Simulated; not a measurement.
# (MgO)7/(TaN)7 rock salt (110) superlattice on MgO (TaN held in this type, which need not be the stable form)

A (110) superlattice of 7 layers of MgO and 7 of TaN (both started in the rock salt type), in-plane lattice that of MgO; the cell holds Mg7O7Ta7N7 (TaN held in this type, which need not be the stable form). TaN is a metal, and barriers are from its Fermi level to the edges of the other layer. On relaxation the TaN layers became very unevenly spaced, so the barriers are those of a distorted film and not of ideal rock salt TaN.

These are PBE (plane waves to 420 eV, PAW) values and carry that method's errors. Scalar-relativistic, without spin–orbit coupling; the runs are not spin-polarised. Its k-point mesh 12×9×2, Fermi–Dirac width 0.05 eV.

| Property | Value |
|---|---|
| period | 22.20 Å |
| in-plane lattice vector | 3.008 Å |
| strain of bulk TaN held on this lattice, in plane and along the normal | -3.71 %, then +4.56 % |
| hole barrier (PBE) | 3.92 eV |
| electron barrier (PBE) | 0.54 eV |

```
CELL_PARAMETERS angstrom
      3.00776     0.00000     0.00000
      0.00000     4.25361     0.00000
      0.00000     0.00000    22.20359
ATOMIC_POSITIONS crystal
  Mg 0.00000 0.00000 0.00421
  O  0.00000 0.50000 0.00311
  Mg 0.50000 0.50000 0.07145
  O  0.50000 0.00000 0.07242
  Mg 0.00000 0.00000 0.13960
  O  0.00000 0.50000 0.13922
  Mg 0.50000 0.50000 0.20724
  O  0.50000 0.00000 0.20724
  Mg 0.00000 0.00000 0.27487
  O  0.00000 0.50000 0.27526
  Mg 0.50000 0.50000 0.34302
  O  0.50000 0.00000 0.34206
  Mg 0.00000 0.00000 0.41027
  O  0.00000 0.50000 0.41137
  Ta 0.50000 0.50000 0.49288
  N  0.50000 0.00000 0.47810
  Ta 0.00000 0.00000 0.55157
  N  0.00000 0.50000 0.56684
  Ta 0.50000 0.50000 0.63992
  N  0.50000 0.00000 0.62889
  Ta 0.00000 0.00000 0.70724
  N  0.00000 0.50000 0.70724
  Ta 0.50000 0.50000 0.77456
  N  0.50000 0.00000 0.78559
  Ta 0.00000 0.00000 0.86291
  N  0.00000 0.50000 0.84764
  Ta 0.50000 0.50000 0.92160
  N  0.50000 0.00000 0.93638
```
